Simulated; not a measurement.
## What tensor shear ε_xy = +1.77 % does to AlAs

Consider AlAs in the zinc blende structure (space group F-43m, No. 216; a = 5.728 Å). Axes: x, y, z lie along the cube axes.

Perturbation: tensor shear ε_xy = +1.77 % (engineering shear γ = 0.0354), atoms relaxed at fixed cell.

Calculations: DFT with PBE, PAW potentials and a 420 eV plane-wave cutoff, without spin-orbit coupling, earlier PAW set. Settings: 10×10×10 k-points, 0.05 eV Fermi–Dirac smearing.

```json
[
 {"quantity": "shortest interatomic distance", "base": "2.480 Å", "changed": "2.468 Å", "shift": "-0.012 Å"},
 {"quantity": "energy relative to the base (free energy F)", "base": "0 meV/atom", "changed": "+4.7 meV/atom", "shift": "+4.7 meV/atom"},
 {"quantity": "band gap", "base": "1.50 eV", "changed": "1.29 eV", "shift": "-0.21 eV"},
 {"quantity": "gap character", "base": "–", "changed": "indirect, Γ → X", "shift": "–"},
 {"quantity": "smallest direct gap", "base": "1.78 eV", "changed": "1.60 eV", "shift": "-0.18 eV"},
 {"quantity": "valence-band top at Γ (three highest levels, from the VBM)", "base": "0.00, 0.00, 0.00 eV", "changed": "0.00, -0.15, -0.28 eV", "shift": "–"},
 {"quantity": "stress (xx, yy, zz, yz, xz, xy; compression positive)", "base": "–", "changed": "(0.04, 0.04, -0.02, 0.00, 0.00, -1.81) GPa", "shift": "–"}
]
```

Cost of the whole job for the changed cell (relaxation, final SCF and bands): very roughly 23 core-seconds.

The cells carry an imposed strain or load. Whether these cells are dynamically stable was not tested. Labels are those of the standard path for the cell's own space group.
